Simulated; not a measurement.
SnO$_{2}$ under load (space group P4_2/mnm), PBE, rigid bands run with an electronic-structure code. Condition of this run: hydrostatic pressure of 12 GPa (compression positive) (the target of the relaxation). Band gap 1.62 eV, N_c = 2.50e18 cm⁻³ and N_v = 4.49e19 cm⁻³ at 300 K, conductivity masses along x (a = (4.66, 0.00, 0.00) Å; b = (0.00, 4.66, 0.00) Å; c = (0.00, 0.00, 3.18) Å) of 0.237 mₑ (electrons) and 1.40 mₑ (holes). Take k_BT = 0.02585 eV.

Problem. What thermal injection velocity √(2k_BT/πm) limits a ballistic channel along the direction named?

Solution. 1.11e7 cm/s for electrons and 4.55e6 cm/s for holes, a ratio of √(m_h/m_e) = 2.43, for dilute carriers.

Problem. Find the intrinsic carrier density and the intrinsic Fermi level.

Solution. n_i = √(N_c N_v) exp(−E_g/2k_BT) = 1.06e19 × exp(−31.33) = 2.6e5 cm⁻³. The level lies (k_BT/2) ln(N_v/N_c) = 37 meV from mid-gap (positive towards the conduction band). Each 0.1 eV added to the gap lowers n_i by a factor of 6.9.

Problem. A film of it is 3 nm thick, with its normal along the direction named. Estimate the confinement energies in an infinite well.

Solution. ħ²π²/(2m t²) = 0.376 eV·nm²/(m/mₑ × t²) gives 176 meV for electrons and 29.8 meV for holes, so the gap would widen to about 1.83 eV. Finite barriers and nonparabolic bands lower this, and with several valleys or bands the heaviest mass along the normal sets the lowest level, not this average.

Rigid bands with the computed gap; masses take one relaxation time for all states. Spin-orbit coupling is left out; where it splits the top of the valence band, N_v and the p-type Seebeck coefficient come out somewhat high without it. Geometry: cell and atoms relaxed with PBEsol.
